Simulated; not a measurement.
## How far PBE and r2SCAN part for RuO2, pressure 7 GPa

Start from RuO2 in the rutile structure (space group P4_2/mnm, No. 136; a = 4.523 Å, c = 3.119 Å).

(Cell as relaxed with PBE.)

Levels (PAW): PBE (420 eV, no SOC); r2SCAN (500 eV, no spin-orbit coupling).

Each level relaxes its own structure.

```csv
base,PBE,r2SCAN
volume per atom,10.64 Å³,10.39 Å³
lattice parameter a,4.523 Å,4.480 Å
band gap,zero,zero
```

Perturbation: cell and atoms relaxed at a pressure of 7 GPa.

```tsv
quantity	PBE	r2SCAN
c/a ratio	0.694	0.697
shortest interatomic distance	1.935 Å	1.917 Å
```

PBE's c/a ratio lies 0.003 below r2SCAN's; PBE's shortest interatomic distance lies 0.018 Å above r2SCAN's (0.9 %). Neither level is exact; r2SCAN is the comparison here, not a measurement.

Load acts through the strain it causes; cell and atoms are relaxed under it. No phonon test of stability was made. Competing high-pressure phases were not computed. Starting moments died away, wholly or in part, for the base; another magnetic solution may exist. No Hubbard U is applied, and correlation can decide whether such a compound is a metal. The final runs are not spin-polarised.
